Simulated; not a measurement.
Adsorption energy and surface dipole of H on the 1x1 (0001) surface of WC-type WN (cut with top plane W), one in a 2x2 cell, started at the site 'hollow W-W-W', worked from the runs' numbers; total energies count from the potentials' own zero.

Method: RPBE, at the PBE geometry (plane waves to 420 eV, PAW).

Model: 29-atom slab, 8.6 Å thick at the start under the adsorbate (thin: gaps and levels are the slab's own), 6x6x1 mesh, Fermi-Dirac 0.1 eV, dipole correction, single point; on the structure that PBE left under its start's symmetry; no spin, no spin-orbit, no U, no dispersion correction. At the end it is bonded to 3 W. In PBE it is, or lies within 0.03 eV of, the lowest of the starts that converged; the order may differ at this level.

| quantity | value |
|---|---|
| slab with the adsorbate | -170994.374 eV |
| clean slab, same cell and mesh | -170977.551 eV |
| reference, ½ H2(g) | -16.036 eV |
| area of the cell | 28.49 Å² |
| change of the step from the bottom to the top vacuum level | -0.128 eV |

### Question
What is the adsorption energy against this reference?

### Answer
E(slab + adsorbate) − E(slab) − E(reference) = -0.79 eV, so in this state the adsorbate is more stable than in the reference, at a coverage of 3.51 a nm².

### Question
What dipole does adsorption add to the slab along the outward normal (Helmholtz relation, ε₀ = 0.005526 e/(V·Å))?

### Answer
p = −ε₀·A·ΔV = 0.020 e·Å = 0.10 D; its positive end points to the vacuum, which lowers the vacuum level.
